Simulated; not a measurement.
Base system: TiC in the rock salt structure (space group Fm-3m, No. 225; a = 4.333 Å; relaxed with 0.1 eV smearing). Axes: x, y, z lie along the cube axes.

(Cell as relaxed with PBE.)

Levels (PAW): PBE (420 eV, no spin-orbit coupling); r2SCAN (500 eV, scalar-relativistic without spin-orbit coupling).

Each level relaxes its own structure.

```
base                      PBE    r2SCAN
-------------------  --------  --------
volume per atom      10.17 Å³  10.13 Å³
lattice parameter a   4.333 Å   4.328 Å
band gap                 zero      zero
```

Now apply this change: the cell is stretched by 3.52 % along x with no lateral relaxation, atoms relaxed at fixed cell.

```tsv
quantity	PBE	r2SCAN
stress (xx, yy, zz, yz, xz, xy; compression positive)	(-14.7, -4.0, -4.0, 0.0, 0.0, 0.0) GPa	[?]
energy relative to the base (free energy F)	+18 meV/atom	[?]
shortest interatomic distance	2.167 Å	[?]
```

Q: Predict the r2SCAN column.

A: 
- stress (xx, yy, zz, yz, xz, xy; compression positive), r2SCAN: (-15.3, -4.3, -4.3, 0.0, 0.0, 0.0) GPa
- energy relative to the base (free energy F), r2SCAN: +18 meV/atom
- shortest interatomic distance, r2SCAN: 2.164 Å

PBE's shortest interatomic distance lies 0.003 Å above r2SCAN's (0.1 %); the two agree on the energy relative to the base. Neither level is exact; r2SCAN is the comparison here, not a measurement.

The cells carry an imposed strain or load. Whether these cells are dynamically stable was not tested. All final runs are without spin polarisation.
